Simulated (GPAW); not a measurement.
A working GPAW input for Sc (P6_3/mmc, 2 atoms in the cell) (DFT PBE, plane waves, GPAW PAW datasets PBE (gpaw-data 1.0.1)):

```python
from ase import Atoms
from ase.units import GPa
from gpaw import GPAW, PW, FermiDirac

atoms = Atoms(['Sc', 'Sc'],
              cell=[[3.255675, 0.000000, 0.000000],
                    [-1.627837, 2.819497, 0.000000],
                    [0.000000, 0.000000, 5.274978]],
              scaled_positions=[[0.333333, 0.666667, 0.250000],
                                [0.666667, 0.333333, 0.750000]],
              pbc=True)

atoms.set_initial_magnetic_moments([1.0, 1.0])

calc = GPAW(spinpol=True,
            mode=PW(850),
            xc='PBE',
            kpts={'size': (8, 8, 4), 'gamma': True},
            occupations=FermiDirac(0.1),
            nbands=-8,
            convergence={'density': 1e-05, 'energy': 1e-05},
            symmetry={'symmorphic': False, 'tolerance': 0.0005},
            maxiter=150)

atoms.calc = calc

energy = atoms.get_potential_energy()
print('Energy (eV):', round(energy, 6))
forces = atoms.get_forces()
print('Forces (eV/Ang):')
print(forces.round(5))
stress = atoms.get_stress()
print('Stress (GPa, Voigt):', (stress / GPa).round(4))
```

The run converged in 36 iterations: free energy E − TS (from the program's reference atoms) -9.3931 eV; Fermi level (on the code's own zero) 5.80 eV; pressure 1.14 GPa; size of the cell's spin moment 0.00 μB. Each of these slips is then made, one at a time:

(1)
```diff
+            charge=1,
```

(2)
```diff
-              scaled_positions=[[0.333333, 0.666667, 0.250000],
-                                [0.666667, 0.333333, 0.750000]],
+              scaled_positions=[[0.333333, 0.666667, 0.250000]],
```

Question: Predict the outcome of each change.

Answer: 
(1) An unintended net charge. The run converged in 36 iterations without an error; against the sound input the pressure goes from 1.14 to -24.76 GPa. A charged periodic cell is neutralised by a uniform background, and its pressure depends on that background and on the zero of the potential, so this value is no physical pressure of ionised Sc.

(2) An atom count that does not match the list of atoms. The program stopped before any SCF iteration, with the message: ValueError: Array "positions" has wrong length: 1 != 2..

The starting cell comes from a database of computed structures (which also holds hypothetical and non-ambient phases and stackings), without a prior relaxation at this level. Its lattice was rescaled by a random factor within 2.5 % of one. The starting moments vanished: the run ended non-magnetic.

Left out of this page: 3 runs of the series outside the window shown, repeating another row's setting, or not comparable.
